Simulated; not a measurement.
## PBE against r2SCAN: CsPbCl3, Cl → Br

Take CsPbCl3 in the cubic perovskite structure (space group Pm-3m, No. 221; a = 5.736 Å) as the base.

(Cell as relaxed with PBE.)

Levels (PAW, earlier PAW set): PBE (420 eV, no spin-orbit coupling); r2SCAN (500 eV, spin-orbit coupling left out).

Each level relaxes its own structure.

```csv
base,PBE,r2SCAN
volume per atom,37.74 Å³,36.53 Å³
lattice parameter a,5.736 Å,5.674 Å
band gap,2.22 eV,2.47 eV
```

The change: full substitution Cl → Br, then cell and atoms are relaxed.

```csv
quantity,PBE,r2SCAN
gap character,direct at R,direct at R
hole mass,0.18 mₑ (at R),0.17 mₑ (at R)
"electron mass (degenerate bands, along [100])","0.091, 0.84, 0.84 mₑ (at R)","0.091, 0.82, 0.82 mₑ (at R)"
volume per atom,43.26 Å³,41.87 Å³
```

PBE's volume per atom lies 1.39 Å³ above r2SCAN's (3.3 %); the two agree on the gap character. Neither level is exact; r2SCAN is the comparison here, not a measurement.

Spin-orbit coupling, missing from the scalar runs, can matter with Pb. Effective masses come from finite differences of ±0.01 Å⁻¹. Stability against distortions was not tested. Many cubic perovskites are stable only at high temperature; tilts and polar distortions were not tested. This is not the structure that CsPbBr3 has at room temperature and ambient pressure. This is not the structure that CsPbCl3 has at room temperature and ambient pressure.
